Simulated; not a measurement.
**PBE against r2SCAN: Al, tensor shear ε_xz = +2.81 %**

Base system: Al in the fcc (Cu type) structure (space group Fm-3m, No. 225; a = 4.0408 Å; relaxed with 0.1 eV smearing). Axes: x, y, z lie along the cube axes.

(Cell as relaxed with PBE.)

Levels (PAW, earlier PAW set): PBE (420 eV, without spin-orbit coupling); r2SCAN (500 eV, no spin-orbit coupling).

Each level relaxes its own structure.

```
base                      PBE    r2SCAN
-------------------  --------  --------
volume per atom      16.49 Å³  15.91 Å³
lattice parameter a   4.041 Å   3.992 Å
band gap                 zero      zero
```

The change: a pure shear with ε_xz = ε_zx = 0.0281; the atoms relax in the strained cell.

| quantity | PBE | r2SCAN |
|---|---|---|
| shortest interatomic distance | 2.777 Å | … |
| stress (xx, yy, zz, yz, xz, xy; compression positive) | (0.4, 0.2, 0.4, 0.0, -2.0, 0.0) GPa | … |
| energy relative to the base (free energy F) | +5.3 meV/atom | … |

Problem. Predict the r2SCAN column.

Solution. 
- shortest interatomic distance, r2SCAN: 2.744 Å
- stress (xx, yy, zz, yz, xz, xy; compression positive), r2SCAN: (0.5, 0.2, 0.5, 0.0, -2.8, 0.0) GPa
- energy relative to the base (free energy F), r2SCAN: +7.3 meV/atom

PBE's shortest interatomic distance lies 0.033 Å above r2SCAN's (1.2 %); PBE's energy relative to the base lies 1.9 meV/atom below r2SCAN's. Neither level is exact; r2SCAN is the comparison here, not a measurement.

Whether these cells are dynamically stable was not tested.
